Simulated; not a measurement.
# MoS2: pressure series

Base system: MoS2 (space group P-6m2, No. 187; a = 3.172 Å, c = 19.240 Å). This is a hypothetical stacking of three layers per cell, not the natural 2H or 3R form: across one of the three gaps, sulfur sits directly over sulfur, and symmetry holds it there.

Cell and atoms are relaxed at each pressure.

Computed with r2SCAN+rVV10 (PAW, no spin-orbit coupling).

Notes on the quantities. electron mass: principal values; enthalpy: H = E + PV relative to the base's energy.

```csv
variant,electron mass,enthalpy,c/a ratio,lattice parameter a
base,"0.61, 0.64, 0.85 mₑ",–,6.065,3.172 Å
P = −1 GPa,–,-0.12 eV/atom,6.262,3.182 Å
P = 0.3 GPa,"0.60, 0.62, 0.84 mₑ",+0.03 eV/atom,6.033,3.170 Å
P = 0.7 GPa,"0.60, 0.60, 0.82 mₑ",+0.08 eV/atom,5.997,3.166 Å
P = 1.5 GPa,"0.57, 0.58, 0.80 mₑ",?,5.941,3.159 Å
P = 3 GPa,"0.53, 0.56, 0.76 mₑ",+0.34 eV/atom,5.870,3.147 Å
P = 5 GPa,?,+0.55 eV/atom,5.804,3.132 Å
P = 7.5 GPa,"0.45, 0.52, 0.68 mₑ",+0.82 eV/atom,5.751,3.114 Å
P = 10 GPa,"0.42, 0.50, 0.65 mₑ",+1.08 eV/atom,5.714,3.097 Å
```

### Question
Complete the table.

### Answer

- P = 1.5 GPa, enthalpy: +0.17 eV/atom
- P = 5 GPa, electron mass: 0.49, 0.54, 0.72 mₑ

Masses are band curvatures over ±0.01 Å⁻¹ around the edge. Relaxations keep the symmetry of their start, so a distortion to a lower symmetry or another phase is not found.
